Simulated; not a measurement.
Effect of biaxial strain −1.04 %, plane normal [001], relaxed out of plane on BeTe

Take BeTe in the zinc blende structure (space group F-43m, No. 216; a = 5.664 Å) as the base. Axes: x, y, z lie along the cube axes.

Now apply this change: biaxial strain −1.04 %, plane normal [001], relaxed out of plane (Cartesian); in-plane vectors clamped, the third vector and the atoms free.

All numbers come from PBE, spin-orbit coupling left out, earlier PAW set. k-mesh 10×10×10 (Γ-centred); smearing 0.05 eV (Fermi–Dirac).

The space group changes from F-43m (No. 216) to I-4m2 (No. 119) and the shortest interatomic distance shrinks by 0.0105 Å to 2.442 Å. The energy increases by 1.7 meV/atom and the pressure (mean of the normal stresses, compression positive) goes up by 0.758 GPa to 0.76 GPa. The band gap drops by 0.11 eV (2.03 eV → 1.92 eV) and the gap character amounts to indirect, Γ → X. The electron mass becomes 1.7 mₑ along k, 0.26 mₑ across (at X) (base: 1.9 mₑ along k, 0.26 mₑ across (at X)) and the valence-band top at Γ (three highest levels, from the VBM) becomes 0.00, 0.00, -0.10 eV (base: 0.00, 0.00, 0.00 eV). The valley order (the lowest conduction-band minima on the path, energy above the VBM, named in the base's zone) goes from X along ⟨100⟩ 2.03 eV; L along ⟨111⟩ 3.04 eV to X along [010] 1.92 eV; X along [001] 2.05 eV; L along [111] 3.03 eV and the out-of-plane strain comes out as +0.78 %. The ratio −ε⊥/ε∥ comes out as 0.75.

Cost of the whole job for the changed cell (relaxation, final SCF and bands): about 50 core-seconds (a rough figure).

With Te present, leaving out spin-orbit coupling can change the band edges. Masses are band curvatures over ±0.01 Å⁻¹ around the edge. Along k means along the line from Γ to the band edge. Whether these cells are dynamically stable was not tested. k-point labels follow each cell's own Brillouin zone.
